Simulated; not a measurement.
The reference is SnSe in the GeS type structure (space group Pnma, No. 62; a = 11.4932 Å, b = 4.1690 Å, c = 4.3845 Å).

Levels (PAW): PBE-D3(BJ) (420 eV, no SOC); r2SCAN (500 eV, without spin-orbit coupling); HSE06 (420 eV, no SOC); PBE+SOC (420 eV, with spin-orbit coupling).

One geometry, relaxed with PBE-D3(BJ), under each level:

Notes on the quantities. band gap: uncertain, since the conduction edge found with PBE-D3(BJ) is a saddle (the band falls further along a), so the true minimum lies off the sampled points and the true gap is somewhat smaller.

| level | band gap | lowest conduction level above the VBM at special points |
|---|---|---|
| PBE-D3(BJ) | 0.46 eV | Γ 0.54 eV; Y 0.93 eV; U 1.14 eV; Z 1.21 eV |
| r2SCAN | 0.73 eV | Γ 0.73 eV; Y 1.18 eV; U 1.36 eV; Z 1.44 eV |
| HSE06 | 0.88 eV | Γ 0.93 eV; Y 1.35 eV; U 1.55 eV |
| PBE+SOC | 0.43 eV | Γ 0.50 eV; Y 0.88 eV; U 1.06 eV; Z 1.10 eV |

Higher levels are single points at the geometry relaxed with the first level. HSE06 was sampled on its mesh, a few special points and the semilocal edge points, so its gap is an upper bound. The spin-orbit shifts are approximate. No symmetry-breaking start was tried, so stability is untested. The D3 term's C6 switches between coordination references near this geometry, which can add small steps to energies.
